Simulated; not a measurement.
Al vacancy (V_Al) in fcc Al (start: the Al site; 108-site cell, 4×4×4 shifted sampling), charge 0. Method: PBE, PAW (plane waves to 420 eV).

total energy of the defect cell: -57512.1229 eV
total energy of the perfect cell: -58050.2048 eV
μ(Al) in fcc Al, atoms added −1: -537.5053 eV
Δμ(Al), host crystal and elements as references: 0.000 eV

Work out the formation energy.

E_f = E(defect) − E(perfect) − Σ n μ = 538.082 − (537.505) = 0.58 eV.
